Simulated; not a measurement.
## By hand: energy of one form of GaP over another

Consider the energy of one form of GaP over another. The value is E(A) − E(B), in meV per atom.

A: GaP (P6₃/mmc), 4 atoms in the cell; this is a structure built by hand that this text hasn't matched to a measured one.
```yaml
crystal:
  lattice:
    - [4.06291, 0.00000, 0.00000]
    - [-2.03146, 3.51858, 0.00000]
    - [0.00000, 0.00000, 5.84002]
  atoms:
    - { symbol: Ga, position: [0.33333, 0.66667, 0.25000] }
    - { symbol: P, position: [0.33333, 0.66667, 0.75000] }
    - { symbol: Ga, position: [0.66667, 0.33333, 0.75000] }
    - { symbol: P, position: [0.66667, 0.33333, 0.25000] }
```

B: GaP (wurtzite, P6₃mc), 4 atoms in the cell; this is a cell whose start was taken from, or built on, an entry of a structure database, and that this text hasn't matched to a measured one.
```xyz
4
Lattice="3.8814 0.0000 0.0000 -1.9407 3.3614 0.0000 0.0000 0.0000 6.3964" Properties=species:S:1:pos:R:3 pbc="T T T"
Ga     1.9407     1.1205     3.1980
Ga     0.0000     2.2409    -0.0002
P      1.9407     1.1205     5.5906
P      0.0000     2.2409     2.3924
```

The program with PAW potentials; structures come from PBE relaxations, nuclei static, no net charge. The program runs with its default PAW set. Other levels take these structures. The lattices are those relaxed with PBE, so at other levels the solids can be strained. A dispersion term (D3(BJ), or D4 for r2SCAN) was computed beside these levels and is taken off wherever the name lacks it. The PAW files were made for PBE and serve at the other functionals too. Space groups of crystals are read within 0.01 Å. No phonons were computed, so the higher form may be unstable once its symmetry is let go.

Total energies of the cells in eV, at zero smearing width. They compare only within one column; the weights balance every element.

```csv
cell,atoms,weight,r2SCAN
A: GaP (P6₃/mmc),4,+1,-9099.29759
B: GaP (wurtzite),4,−1,-9100.91072
```

r2SCAN: (-9099.29759) − (-9100.91072) = 1.613 eV; dividing by 4 atoms gives 403 meV/atom.

What follows from the r2SCAN value: Against the thermal energy at 300 K, k_BT = 25.9 meV, the difference of 403.3 meV per atom is 16 k_BT. To turn the order at 1000 K, where k_BT = 86.2 meV, the higher one would need 4.7 k_B per atom more entropy.
